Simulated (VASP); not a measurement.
TiC: energy against strain

TiC (rock salt, Fm-3m, 10.178 Å³/atom and stress up to 0.10 GPa in the relaxed cell, cube axes along x, y and z) under a strain ε along a cube axis (axis z), the other axes held. PBE in VASP (plane waves, PAW), 600 eV, 18×18×18 Γ-centred mesh, Methfessel-Paxton smearing 0.10 eV; ions are relaxed, or left where forces stay under 0.02 eV/Å, within the symmetry of each cell.

Here s stands for strain and y for E less E0.

| strain (%) | E less E0 (meV/atom) |
|---|---|
| -3.00 | ? |
| -1.50 | 3.96 |
| -1.00 | 1.75 |
| -0.50 | 0.45 |
| 0.00 | 0.00 |
| 0.50 | 0.37 |
| 1.00 | 1.51 |
| 1.50 | 3.36 |

Fit y of the 7 rows that show it with a parabola. Least squares gives y = 0.003 - 0.1686·s + 1.6257·s². Residuals (row less fit): 0.046, -0.047, -0.044, -0.003, 0.045, 0.050, -0.048; standard error 0.057 (degrees of freedom: 4). Twice the quadratic coefficient over the volume, 2 × 1.6257 meV × 10⁴ × 0.1602 / 10.178 Å³, is the elastic constant C11 = about 510 GPa.

**Question.** Estimate the missing y (s = -3.00); what did the run itself give?

**Answer.** y = 0.003 - 0.1686 × (-3.0) + 1.6257 × (-3.0)² = 15.140 meV/atom. The calculation gives 16.47 meV/atom, 1.330 meV/atom above the prediction (8.1 % of the range of y in the table). The row lies outside the fitted rows, so this is an extrapolation. From the scatter of the fitted rows alone, a prediction at this place has a standard error of 0.219 meV/atom, so the miss is 6.1 times that.

A polynomial of degree 3 through the 12 other runs of the series gives 16.45 there, so most of the miss is curvature that the fit leaves out. In a metal these values are sensitive to mesh and smearing; energies are taken to zero smearing, stresses follow the free energy. The runs aren't spin-polarised. Rows are the converged runs of the series near zero and its far end; series whose fitted rows scatter by over a few per cent of the range, as at a crossing or softening among them, aren't shown in this form, nor equations of state whose B0' disagrees with the runs' pressures. Most that stay on the fit to the last digits aren't either.
